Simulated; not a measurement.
Start from a 12-atom supercell of K in the bcc (W type) structure (space group Im-3m, No. 229; a = 5.279 Å) at its relaxed geometry.

Computed with PBE, no spin-orbit coupling.

For the base:

The pressure is 0.0 GPa. The mean distance from the defect site to its nearest host atoms comes out as 4.57 Å.

Now apply this change: one K atom is replaced by Tb, atoms relaxed at fixed cell, starting from a slightly rattled geometry.

Problem. What does the calculation give for the largest displacement of a host atom from its site in the perfect cell after the change?

Solution. The largest displacement of a host atom from its site in the perfect cell is 0.12 Å.

Problem. How does this affect the pressure?

Solution. The pressure goes from zero to -0.2 GPa.

Problem. Estimate the effect on the mean distance from the defect site to its nearest host atoms.

Solution. The mean distance from the defect site to its nearest host atoms falls by 0.05 Å (4.57 Å → 4.52 Å).

Other magnetic orders, which the real material may have, were not ruled out. The 4f electrons are in the valence with no U and their state was not checked, so volumes and moments can be off. In so small a cell the defect repeats every few ångströms: this is an ordered compound, not a dilute defect. The defect cell is spin-polarised and ends with 6.1 μB.
